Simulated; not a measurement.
Starting structure for Te on a N site (surface) in a 2x2 cell of the 1x1 (10-10) surface of wurtzite GaN (cut with top plane Ga + N).

Host crystal: wurtzite GaN, with a band gap (PBE, scalar-relativistic without spin-orbit coupling).

```yaml
crystal:
  lattice:
    - [6.43695, 0.00000, 0.00000]
    - [0.00000, 10.48619, 0.00000]
    - [0.00000, 0.00000, 28.50000]
  atoms:
    - { symbol: Ga, position: [0.25000, 0.51406, 0.34683] }
    - { symbol: Ga, position: [0.25000, 0.01406, 0.34683] }
    - { symbol: Ga, position: [0.75000, 0.51406, 0.34683] }
    - { symbol: Ga, position: [0.75000, 0.01406, 0.34683] }
    - { symbol: N, position: [0.25000, 0.18665, 0.33765] }
    - { symbol: N, position: [0.25000, 0.68665, 0.33765] }
    - { symbol: N, position: [0.75000, 0.18665, 0.33765] }
    - { symbol: N, position: [0.75000, 0.68665, 0.33765] }
    - { symbol: Ga, position: [0.00000, 0.24634, 0.36591] }
    - { symbol: Ga, position: [0.00000, 0.74634, 0.36591] }
    - { symbol: Ga, position: [0.50000, 0.24634, 0.36591] }
    - { symbol: Ga, position: [0.50000, 0.74634, 0.36591] }
    - { symbol: N, position: [0.00000, 0.43417, 0.36879] }
    - { symbol: N, position: [0.00000, 0.93417, 0.36879] }
    - { symbol: N, position: [0.50000, 0.43417, 0.36879] }
    - { symbol: N, position: [0.50000, 0.93417, 0.36879] }
    - { symbol: Ga, position: [0.00000, 0.50002, 0.43656] }
    - { symbol: Ga, position: [0.00000, 0.00002, 0.43656] }
    - { symbol: Ga, position: [0.50000, 0.50002, 0.43656] }
    - { symbol: Ga, position: [0.50000, 0.00002, 0.43656] }
    - { symbol: N, position: [0.00000, 0.18716, 0.43473] }
    - { symbol: N, position: [0.00000, 0.68716, 0.43473] }
    - { symbol: N, position: [0.50000, 0.18716, 0.43473] }
    - { symbol: N, position: [0.50000, 0.68716, 0.43473] }
    - { symbol: Ga, position: [0.25000, 0.24742, 0.46645] }
    - { symbol: Ga, position: [0.25000, 0.74742, 0.46645] }
    - { symbol: Ga, position: [0.75000, 0.24742, 0.46645] }
    - { symbol: Ga, position: [0.75000, 0.74742, 0.46645] }
    - { symbol: N, position: [0.25000, 0.43618, 0.46737] }
    - { symbol: N, position: [0.25000, 0.93618, 0.46737] }
    - { symbol: N, position: [0.75000, 0.43618, 0.46737] }
    - { symbol: N, position: [0.75000, 0.93618, 0.46737] }
    - { symbol: Ga, position: [0.25000, 0.49742, 0.53355] }
    - { symbol: Ga, position: [0.25000, 0.99742, 0.53355] }
    - { symbol: Ga, position: [0.75000, 0.49742, 0.53355] }
    - { symbol: Ga, position: [0.75000, 0.99742, 0.53355] }
    - { symbol: N, position: [0.25000, 0.18618, 0.53263] }
    - { symbol: N, position: [0.25000, 0.68618, 0.53263] }
    - { symbol: N, position: [0.75000, 0.18618, 0.53263] }
    - { symbol: N, position: [0.75000, 0.68618, 0.53263] }
    - { symbol: Ga, position: [0.00000, 0.25002, 0.56344] }
    - { symbol: Ga, position: [0.00000, 0.75002, 0.56344] }
    - { symbol: Ga, position: [0.50000, 0.25002, 0.56344] }
    - { symbol: Ga, position: [0.50000, 0.75002, 0.56344] }
    - { symbol: N, position: [0.00000, 0.43716, 0.56527] }
    - { symbol: N, position: [0.00000, 0.93716, 0.56527] }
    - { symbol: N, position: [0.50000, 0.43716, 0.56527] }
    - { symbol: N, position: [0.50000, 0.93716, 0.56527] }
    - { symbol: Ga, position: [0.00000, 0.49634, 0.63409] }
    - { symbol: Ga, position: [0.00000, 0.99634, 0.63409] }
    - { symbol: Ga, position: [0.50000, 0.49634, 0.63409] }
    - { symbol: Ga, position: [0.50000, 0.99634, 0.63409] }
    - { symbol: N, position: [0.00000, 0.18417, 0.63121] }
    - { symbol: N, position: [0.00000, 0.68417, 0.63121] }
    - { symbol: N, position: [0.50000, 0.18417, 0.63121] }
    - { symbol: N, position: [0.50000, 0.68417, 0.63121] }
    - { symbol: Ga, position: [0.25000, 0.26406, 0.65317] }
    - { symbol: Ga, position: [0.25000, 0.76406, 0.65317] }
    - { symbol: Ga, position: [0.75000, 0.26406, 0.65317] }
    - { symbol: Ga, position: [0.75000, 0.76406, 0.65317] }
    - { symbol: Te, position: [0.25000, 0.43665, 0.66235] }
    - { symbol: N, position: [0.25000, 0.93665, 0.66235] }
    - { symbol: N, position: [0.75000, 0.43665, 0.66235] }
    - { symbol: N, position: [0.75000, 0.93665, 0.66235] }
```

The numbers are results of PBE (plane waves to 420 eV, PAW), not measurements.

Model: 64-atom slab, 9.3 Å thick at the start (thin: gaps and levels are the slab's own), 3x2x1 mesh, Fermi-Dirac 0.01 eV, dipole correction, 16 atoms held, the rest relaxed; held to the start's symmetry, so lower structures may exist; spin-polarised, no spin-orbit, no U. Held atoms (counted from 1): 1, 2, 3, 4, 5, 6, 7, 8, 9, 10, 11, 12, 13, 14, 15, 16.

Question: Which atoms move most when this structure relaxes, how far, and what energy is gained?

Answer: the energy falls by 16.95 eV. The run ends with a moment of 0.7 μB a cell, a value that depends on the mesh. Moves over a fifth of the largest (Å, atoms counted from 1):

| atom | Δx | Δy | Δz |
|---|---|---|---|
| Te61 | 0.00 | 0.28 | 1.18 |
| Ga57 | 0.00 | -0.48 | 0.49 |

Path of the relaxation:

| step | E − E_final (eV) |
|---|---|
| 1 | 16.954 |
| 2 | 6.130 |
| 4 | 1.548 |
| 5 | 0.786 |
| 7 | 0.074 |
| 8 | 0.019 |
| 10 | 0.001 |
| 11 | 0.000 |
